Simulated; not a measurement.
```yaml
crystal:
  lattice:
    - [-0.00992, 2.70998, 2.72791]
    - [2.70998, -0.00992, 2.72791]
    - [2.70006, 2.70006, 0.00000]
  atoms:
    - { symbol: Ga, position: [0.99947, 0.99947, 0.00053] }
    - { symbol: P, position: [0.25053, 0.25053, 0.24947] }
```

Method: PBEsol with spin-orbit coupling, rigid bands (plane waves, PAW). Condition of this run: uniaxial stress along [110] of 1 GPa (compression positive) (the target of the relaxation). How the cell was made: cell and atoms relaxed with PBEsol, then loaded as said.

### Question
Predict the conductivity mass of dilute holes (n e² τ/σ, from the diagonal elements of σ along the cube axes x, y and z) at 300 K.

### Answer
0.39 (x), 0.39 (y), 0.48 (z) mₑ. Under this stress x and y aren't principal axes for holes: σ has a large xy element, and holes are much lighter along [110] than along [1-10].

### Question
What conductivity effective mass do dilute electrons have at 300 K?

### Answer
0.40 (x), 0.40 (y), 0.27 (z) mₑ.

### Question
And the band gap?

### Answer
1.37 eV at this level; semilocal functionals usually fall short of the measured gap.

Rigid bands, one relaxation time for all states, no polarons.
